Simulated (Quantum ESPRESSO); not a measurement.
Quantum ESPRESSO run on Y4Ga12Pt (Im-3m, 17 atoms in the cell): self-consistent single point.

Level of theory: LDA (PW92), PseudoDojo standard norm-conserving (LDA) pseudopotentials (plane waves; Quantum ESPRESSO).

The change in words: lattice scaled by 0.985; ecutwfc: 85 Ry → 51 Ry. Reference geometry:
```xyz
17
Lattice="4.2871 4.2871 4.2871 -4.2871 4.2871 4.2871 -4.2871 -4.2871 4.2871" Properties=species:S:1:pos:R:3 pbc="T T T"
Y     -2.1436     2.1436     2.1436
Y      2.1436     2.1436     2.1436
Y     -2.1436    -2.1436     2.1436
Y     -2.1436     2.1436    -2.1436
Ga    -2.5549     0.0000     0.0000
Ga    -6.0194     0.0000     0.0000
Ga     0.0000     0.0000     2.5549
Ga     0.0000     0.0000     6.0194
Ga     0.0000     2.5549     0.0000
Ga     0.0000     6.0194     0.0000
Ga     0.0000     4.2871     2.1436
Ga    -4.2871     0.0000     2.1436
Ga    -2.1436     0.0000     4.2871
Ga    -2.1436     4.2871     0.0000
Ga    -4.2871     2.1436     0.0000
Ga     0.0000     2.1436     4.2871
Pt     0.0000     0.0000     0.0000
```

Reference input (self-consistent single point, DFT, LDA (PW92), plane waves, PseudoDojo standard norm-conserving (LDA) pseudopotentials): ecutwfc = 85 Ry; occupations = smearing; smearing = gauss; degauss = 0.0036749 Ry; potentials = {Y: Y.upf, Ga: Ga.upf, Pt: Pt.upf}; K_POINTS = automatic 3 3 3 0 0 0; conv_thr = 1e-10 Ry. This run's input differs from it in these lines:

```diff
@@ -10,6 +10,6 @@
    ibrav = 3
-   celldm(1) = 16.202946430
+   celldm(1) = 15.959901194
    nat = 17
    ntyp = 3
-   ecutwfc = 85
+   ecutwfc = 51
    occupations = 'smearing'
@@ -26,18 +26,18 @@
 ATOMIC_POSITIONS angstrom
-Y    -2.143557500    2.143557500    2.143557500
-Y     2.143557500    2.143557500    2.143557500
-Y    -2.143557500   -2.143557500    2.143557500
-Y    -2.143557500    2.143557500   -2.143557500
-Ga   -2.554863313    0.000000000    0.000000000
-Ga   -6.019366687    0.000000000    0.000000000
-Ga    0.000000000    0.000000000    2.554863313
-Ga    0.000000000    0.000000000    6.019366687
-Ga    0.000000000    2.554863313    0.000000000
-Ga    0.000000000    6.019366687    0.000000000
-Ga    0.000000000    4.287115000    2.143557500
-Ga   -4.287115000    0.000000000    2.143557500
-Ga   -2.143557500    0.000000000    4.287115000
-Ga   -2.143557500    4.287115000    0.000000000
-Ga   -4.287115000    2.143557500    0.000000000
-Ga    0.000000000    2.143557500    4.287115000
+Y    -2.111404000    2.111404000    2.111404000
+Y     2.111404000    2.111404000    2.111404000
+Y    -2.111404000   -2.111404000    2.111404000
+Y    -2.111404000    2.111404000   -2.111404000
+Ga   -2.516540200    0.000000000    0.000000000
+Ga   -5.929075800    0.000000000    0.000000000
+Ga    0.000000000    0.000000000    2.516540200
+Ga    0.000000000    0.000000000    5.929075800
+Ga    0.000000000    2.516540200    0.000000000
+Ga    0.000000000    5.929075800    0.000000000
+Ga    0.000000000    4.222808000    2.111404000
+Ga   -4.222808000    0.000000000    2.111404000
+Ga   -2.111404000    0.000000000    4.222808000
+Ga   -2.111404000    4.222808000    0.000000000
+Ga   -4.222808000    2.111404000    0.000000000
+Ga    0.000000000    2.111404000    4.222808000
 Pt    0.000000000    0.000000000    0.000000000
```

Output, abridged:

```
     Self-consistent Calculation

     iteration #  1     ecut=    51.00 Ry     beta= 0.70

     Threshold (ethr) on eigenvalues was too large:
     Diagonalizing with lowered threshold

     total energy              =   -2416.76646343 Ry
     estimated scf accuracy    <       1.29919684 Ry

     iteration #  2     ecut=    51.00 Ry     beta= 0.70

     total energy              =   -2416.69429062 Ry
     estimated scf accuracy    <       3.41183705 Ry

     iteration #  3     ecut=    51.00 Ry     beta= 0.70

     total energy              =   -2417.31471516 Ry
     estimated scf accuracy    <       0.21347297 Ry

   [... 7 blocks of this kind left out ...]

     iteration # 11     ecut=    51.00 Ry     beta= 0.70

     total energy              =   -2417.36390695 Ry
     estimated scf accuracy    <          4.7E-09 Ry

     iteration # 12     ecut=    51.00 Ry     beta= 0.70
     End of self-consistent calculation

     the Fermi energy is    13.7656 ev

!    total energy              =   -2417.36390695 Ry
     estimated scf accuracy    <          2.0E-11 Ry
     smearing contrib. (-TS)   =      -0.00050061 Ry
     internal energy E=F+TS    =   -2417.36340634 Ry

     convergence has been achieved in  12 iterations

     Forces acting on atoms (cartesian axes, Ry/au):

     atom    1 type  1   force =     0.00000000    0.00000000    0.00000000
     atom    2 type  1   force =    -0.00000000   -0.00000000   -0.00000000
     atom    3 type  1   force =    -0.00000000    0.00000000   -0.00000000
     atom    4 type  1   force =     0.00000000   -0.00000000   -0.00000000
     atom    5 type  2   force =     0.00069660    0.00000000    0.00000000
   [... lines left out ...]

     Total force =     0.001706     Total SCF correction =     0.000040

          total   stress  (Ry/bohr**3)                   (kbar)     P=    -2256.78
  -0.01534130   0.00000000  -0.00000000        -2256.78        0.00       -0.00
   0.00000000  -0.01534130   0.00000000            0.00    -2256.78        0.00
  -0.00000000   0.00000000  -0.01534130           -0.00        0.00    -2256.78

   JOB DONE.
```

The run converged in 12 iterations. Against the reference run the free energy goes up by 3.57 eV/atom, the pressure goes from -4.69 to -225.7 GPa and the largest force goes from 0.039 to 0.018 eV/Å. The jumps in energy and pressure are mostly artefacts of the cutoff: 51 Ry is far too low for these pseudopotentials, and the incomplete basis adds a large negative Pulay stress. The compression by itself would raise the pressure. Neither the pressure nor the change in force should be read as the material's response to compression.

The starting cell comes from a database of computed structures (which also holds hypothetical and non-ambient phases and stackings), without a prior relaxation at this level. For this run, on top of that: lattice scaled by 0.985. Spin polarisation is off.

Cost on one core of a shared machine: roughly 4 min.
